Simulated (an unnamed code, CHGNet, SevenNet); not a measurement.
**RhTe2 (P-3m1, No. 164, 3 atoms in the cell; start mp-228): lattice parameter c by level of theory**

No measured value is used here.

```json
[
 {"level (code)": "CHGNet 0.3.0", "value (Å)": "5.614"},
 {"level (code)": "SevenNet-0", "value (Å)": "6.190"},
 {"level (code)": "SevenNet-l3i5", "value (Å)": "5.531"},
 {"level (code)": "LDA (unnamed code)", "value (Å)": "5.249"},
 {"level (code)": "PBE-D3(BJ) (unnamed code)", "value (Å)": "5.269"}
]
```

CHGNet 0.3.0, SevenNet-0, SevenNet-l3i5, LDA, PBE-D3(BJ): the relaxation could not lower the start's symmetry, so the cell can be a saddle point above a distorted one. SevenNet-0: the cell has another shape than the first-principles one, perhaps another minimum in the same group. The unnamed code's density-functional and Hartree–Fock values are scalar-relativistic unless marked +SOC, with PAW data made under PBE.

Machine-learned potentials (CHGNet 0.3.0, SevenNet-0, SevenNet-l3i5) are trained on DFT data: a solid inside that data is no test of them.

A start named mp-… is a Materials Project structure, which need not be a measured phase.

The unnamed code is an electronic-structure program.
